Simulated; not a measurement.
Input and output of a relaxation of the atoms for SnO (P4mm, 4 atoms in the cell).

Method: PBEsol, PAW files made with PBE (plane waves).

The change in words: one atom moved by 0.15 angstrom; relax: default → atoms; relax.f_tol: default → 0.001 eV/Å. Reference geometry:
```
CELL_PARAMETERS angstrom
      3.78100     0.00000     0.00000
      0.00000     3.78100     0.00000
      0.00000     0.00000     4.81580
ATOMIC_POSITIONS crystal
  Sn 0.50000 0.00000 0.76200
  Sn 0.00000 0.50000 0.23800
  O  0.50000 0.50000 0.00000
  O  0.00000 0.00000 0.00000
```

Reference input (self-consistent single point, DFT, PBEsol, plane waves, PAW files made with PBE): basis.ecutwfc = 420 eV; kpoints.mp_grid.grid = 7 7 5; hamiltonian.xc = pbesol; hamiltonian.pseudopotentials = {kind: paw} (the program's default PAW files); scf.occupations.method = fermi_dirac; scf.occupations.width = 0.02 eV. This run's input differs from it in these lines:

```diff
@@ -7,3 +7,3 @@
   atoms:
-    - { symbol: Sn, position: [0.500000, 0.000000, 0.762000] }
+    - { symbol: Sn, position: [0.500000, 0.000000, 0.793147] }
     - { symbol: Sn, position: [0.000000, 0.500000, 0.238000] }
@@ -20,2 +20,4 @@
   occupations: { method: fermi_dirac, width: 0.02 }
+relax:
+  f_tol: 0.001
 output:
```

Output (repeated stretches shortened):

```
   [... SCF lines of the steps left out ...]
relax step   1: F+E_penalty+E_count = -13021.36546401 eV  Δ(F+E_penalty+E_count) = +0.000e0 eV  max|allowed force component| = 2.457e0 eV/Å  Δτ_max = 0.0000 Å  (8 SCF iters, dr2 threshold 1.00e-7 eV, accepted)
relax step   2: F+E_penalty+E_count = -13021.51933884 eV  Δ(F+E_penalty+E_count) = -1.539e-1 eV  max|allowed force component| = 1.104e0 eV/Å  Δτ_max = 0.1592 Å  (6 SCF iters, dr2 threshold 1.00e-4 eV, accepted)
relax step   3: F+E_penalty+E_count = -13021.56651274 eV  Δ(F+E_penalty+E_count) = -4.717e-2 eV  max|allowed force component| = 2.633e-1 eV/Å  Δτ_max = 0.0513 Å  (5 SCF iters, dr2 threshold 7.62e-5 eV, accepted)
relax step   4: F+E_penalty+E_count = -13021.57279871 eV  Δ(F+E_penalty+E_count) = -6.286e-3 eV  max|allowed force component| = 3.069e-3 eV/Å  Δτ_max = 0.0183 Å  (5 SCF iters, dr2 threshold 4.33e-6 eV, accepted)
relax step   5: F+E_penalty+E_count = -13021.57279877 eV  Δ(F+E_penalty+E_count) = -5.363e-8 eV  max|allowed force component| = 3.074e-3 eV/Å  Δτ_max = 0.0000 Å  (5 SCF iters, accepted)
relax step   6: F+E_penalty+E_count = -13021.57279922 eV  Δ(F+E_penalty+E_count) = -4.524e-7 eV  max|allowed force component| = 4.932e-4 eV/Å  Δτ_max = 0.0002 Å  (4 SCF iters, accepted)
the relaxation is at rest under the 8 symmetry operations that the run kept from its start: a minimum is not shown …
Stability not checked: this state was not tested for a lower state beside it, because too few of the mixer's solves of this state at the end of the SCF gave a …
Free energy (F): -13021.572799 eV
Internal energy: -13021.572501 eV  (E = F + TS)
E sigma→0 (E₀):  -13021.572650 eV
Entropy (-TS):   -0.000299 eV (-0.075 meV/atom)
Fermi energy:    10.231971 eV
--- Forces (eV/Å), atoms counted from 1 ---
  atom   1  Sn     0.00000000     0.00000000     0.00049721
   [... lines left out ...]
  F+E_penalty+E_count = -13021.57279922 eV   max|allowed force component| = 4.932e-4 eV/Å
  atoms:
    - { symbol: Sn, position: [0.5000000000000001, 0.0, 0.7666508036638152] }
    - { symbol: Sn, position: [-3.0562231331191262e-33, 0.5000000000000001, 0.2489224529719268] }
    - { symbol: O, position: [0.5000000000000001, 0.5000000000000001, 0.007786871682129136] }
    - { symbol: O, position: [-6.112446266238252e-34, 0.0, 0.007786871682129136] }
```

The run converged. 

Summary of the result:
```
Property                                                  Value
-----------------------------------------------  --------------
Free energy E − TS (on the zero of these files)  -13021.5728 eV
Gap on the k-point mesh                                 0.08 eV
Pressure                                               0.61 GPa
Relaxation steps                                              6
```

The starting cell has typed, rounded lattice constants, without a prior relaxation at this level. Its lattice was rescaled by up to half a per cent. For this run, on top of that: one atom moved by 0.15 angstrom. The relaxation keeps the symmetry of its start, so its end need not be a minimum. The program's pressure includes its estimate of the finite-basis (Pulay) stress.

Keys are those of the program.
